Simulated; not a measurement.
Cu on the 1x1 (100) surface of rock-salt TiC (cut with top plane C + Ti), one in a 2x2 cell, started at the site 'top C'

Host crystal: rock-salt TiC, a metal or without a clear band gap (PBE).

The numbers are results of PBE (plane waves to 420 eV, PAW), not measurements.

Set-up: 33 atoms, 6.6 Å thick at the start under the adsorbate (thin: gaps and levels are the slab's own); mesh 5x5x1; 0.1 eV smearing; dipole correction on; 16 atoms held, the rest relaxed; held to the start's symmetry, so lower structures may exist; no spin, no spin-orbit, no U, no dispersion correction. At the end it is bonded to C + 4 Ti. In PBE it is, or lies within 0.03 eV of, the lowest of the starts that converged.

```json
{
 "adsorption energy against an atom of fcc Cu": "1.36 eV",
 "work_function_of_the_top_face": "3.27 eV",
 "change_of_the_work_function": "-1.19 eV",
 "change_of_the_step_from_the_bottom_to_the_top_vacuum_level_against_the_clean_slab": "-1.15 eV",
 "energy_released_by_relaxation": "0.36 eV",
 "height of the binding atom over the mean of the host atoms within 0.3 Å of the top one": "1.919 Å",
 "nearest_host_atoms_of_the_binding_atom": "C at 1.85 Å, Ti at 2.96 Å, Ti at 2.96 Å",
 "largest_move_of_a_host_atom": "0.03 Å",
 "cost": "around 14 core-minutes (rough)"
}
```

A negative adsorption energy means that the adsorbate is more stable on the surface than in its reference.
